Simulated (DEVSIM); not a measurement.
Device: Co/Ta2O5/p-GaAs capacitor, at 300 K.

Layer 1 from the left is Ta2O5, thickness (nm) 20.0. Layer 2 from the left is GaAs, thickness (nm) 680, Na (cm⁻³) 8.9e17.

Metal gate on the left, work function 5 eV. Fixed charge at the semiconductor interface 2.6e12 cm⁻² (in units of +e); interface traps 4.4e12 cm⁻² eV⁻¹, uniform in energy, neutral level at 0.7 of the gap above the valence band.

Constants are typed, rounded textbook-type inputs, not results; the design itself was drawn at random and stands for no fabricated device. Values at 300 K.

Ta2O5: gap (eV) 4.4, affinity (eV) 3.3, permittivity 24. GaAs: gap (eV) 1.424, affinity (eV) 4.07, permittivity 12.9, Nc (cm⁻³) 4.7e17, Nv (cm⁻³) 9e18.

DEVSIM, 1D Poisson equation in equilibrium, Boltzmann statistics, complete ionisation; no quantum confinement or tunnelling. Metal contacts follow the ideal Schottky-Mott rule: no Fermi-level pinning, no interface dipoles.

Q: What does the simulation give for the minimum of the low-frequency capacitance, the flat-band voltage?

A: minimum of the low-frequency capacitance 0.506 μF/cm²; flat-band voltage -1.45 V.
